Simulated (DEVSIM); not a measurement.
Structure: TiN/SiO2/p-Si capacitor, at 250 K.

```csv
layer (left to right),material,thickness (nm),Na (cm⁻³)
1,SiO2,5.90,-
2,Si,730,6.2e17
```

Metal gate on the left, work function 4.7 eV. Fixed charge at the semiconductor interface 3.83e12 cm⁻² (in units of +e); no interface traps.

This is a model device: material constants are rounded textbook-type values typed into the input, and sizes, dopings and lifetimes were drawn at random. Values at 300 K; Nc and Nv go as T^1.5, mobilities as T to minus their exponent, the gap by Varshni's rule with the affinity fixed.

| parameter | SiO2 | Si |
|---|---|---|
| gap (eV) | 9 | 1.124 |
| affinity (eV) | 0.9 | 4.05 |
| permittivity | 3.9 | 11.7 |
| Nc (cm⁻³) | - | 2.86e19 |
| Nv (cm⁻³) | - | 3.1e19 |
| Varshni α (eV/K) | - | 0.000473 |
| Varshni β (K) | - | 636 |

DEVSIM, 1D Poisson equation in equilibrium, Boltzmann statistics, complete ionisation; no quantum confinement or tunnelling. Metal contacts follow the ideal Schottky-Mott rule: no Fermi-level pinning, no interface dipoles.

Question: Tabulate band edges, carrier densities and field at 0.2 V on the gate.

Answer: Energies count from the Fermi level of the right contact; mesh points crowd at the junctions.

```json
[
 {"x (μm)": "0.000", "Ec (eV)": "3.600", "Ev (eV)": "-5.400", "n (cm⁻³)": "< 1e2", "p (cm⁻³)": "< 1e2", "field (V/cm)": "-530000"},
 {"x (μm)": "0.0009176", "Ec (eV)": "3.551", "Ev (eV)": "-5.449", "n (cm⁻³)": "< 1e2", "p (cm⁻³)": "< 1e2", "field (V/cm)": "-530000"},
 {"x (μm)": "0.002266", "Ec (eV)": "3.480", "Ev (eV)": "-5.520", "n (cm⁻³)": "< 1e2", "p (cm⁻³)": "< 1e2", "field (V/cm)": "-530000"},
 {"x (μm)": "0.003929", "Ec (eV)": "3.392", "Ev (eV)": "-5.608", "n (cm⁻³)": "< 1e2", "p (cm⁻³)": "< 1e2", "field (V/cm)": "-530000"},
 {"x (μm)": "0.005489", "Ec (eV)": "3.309", "Ev (eV)": "-5.691", "n (cm⁻³)": "< 1e2", "p (cm⁻³)": "< 1e2", "field (V/cm)": "-530000"},
 {"x (μm)": "0.006314", "Ec (eV)": "0.155", "Ev (eV)": "-0.982", "n (cm⁻³)": "1.7e16", "p (cm⁻³)": "< 1e2", "field (V/cm)": "410000"},
 {"x (μm)": "0.007734", "Ec (eV)": "0.212", "Ev (eV)": "-0.924", "n (cm⁻³)": "1.2e15", "p (cm⁻³)": "< 1e2", "field (V/cm)": "400000"},
 {"x (μm)": "0.01171", "Ec (eV)": "0.363", "Ev (eV)": "-0.774", "n (cm⁻³)": "1.1e12", "p (cm⁻³)": "6000", "field (V/cm)": "360000"},
 {"x (μm)": "0.01800", "Ec (eV)": "0.569", "Ev (eV)": "-0.567", "n (cm⁻³)": "7.2e7", "p (cm⁻³)": "8.9e7", "field (V/cm)": "300000"},
 {"x (μm)": "0.02910", "Ec (eV)": "0.843", "Ev (eV)": "-0.294", "n (cm⁻³)": "230", "p (cm⁻³)": "2.8e13", "field (V/cm)": "190000"},
 {"x (μm)": "0.05103", "Ec (eV)": "1.049", "Ev (eV)": "-0.087", "n (cm⁻³)": "< 1e2", "p (cm⁻³)": "4.1e17", "field (V/cm)": "18000"},
 {"x (μm)": "0.1125", "Ec (eV)": "1.058", "Ev (eV)": "-0.078", "n (cm⁻³)": "< 1e2", "p (cm⁻³)": "6.2e17", "field (V/cm)": "≈ 0"},
 {"x (μm)": "0.2095", "Ec (eV)": "1.058", "Ev (eV)": "-0.078", "n (cm⁻³)": "< 1e2", "p (cm⁻³)": "6.2e17", "field (V/cm)": "≈ 0"},
 {"x (μm)": "0.3831", "Ec (eV)": "1.058", "Ev (eV)": "-0.078", "n (cm⁻³)": "< 1e2", "p (cm⁻³)": "6.2e17", "field (V/cm)": "≈ 0"},
 {"x (μm)": "0.5850", "Ec (eV)": "1.058", "Ev (eV)": "-0.078", "n (cm⁻³)": "< 1e2", "p (cm⁻³)": "6.2e17", "field (V/cm)": "≈ 0"},
 {"x (μm)": "0.6570", "Ec (eV)": "1.058", "Ev (eV)": "-0.078", "n (cm⁻³)": "< 1e2", "p (cm⁻³)": "6.2e17", "field (V/cm)": "≈ 0"},
 {"x (μm)": "0.6949", "Ec (eV)": "1.058", "Ev (eV)": "-0.078", "n (cm⁻³)": "< 1e2", "p (cm⁻³)": "6.2e17", "field (V/cm)": "≈ 0"},
 {"x (μm)": "0.7149", "Ec (eV)": "1.058", "Ev (eV)": "-0.078", "n (cm⁻³)": "< 1e2", "p (cm⁻³)": "6.2e17", "field (V/cm)": "≈ 0"},
 {"x (μm)": "0.7275", "Ec (eV)": "1.058", "Ev (eV)": "-0.078", "n (cm⁻³)": "< 1e2", "p (cm⁻³)": "6.2e17", "field (V/cm)": "≈ 0"},
 {"x (μm)": "0.7320", "Ec (eV)": "1.058", "Ev (eV)": "-0.078", "n (cm⁻³)": "< 1e2", "p (cm⁻³)": "6.2e17", "field (V/cm)": "≈ 0"},
 {"x (μm)": "0.7344", "Ec (eV)": "1.058", "Ev (eV)": "-0.078", "n (cm⁻³)": "< 1e2", "p (cm⁻³)": "6.2e17", "field (V/cm)": "≈ 0"},
 {"x (μm)": "0.7359", "Ec (eV)": "1.058", "Ev (eV)": "-0.078", "n (cm⁻³)": "< 1e2", "p (cm⁻³)": "6.2e17", "field (V/cm)": "≈ 0"}
]
```
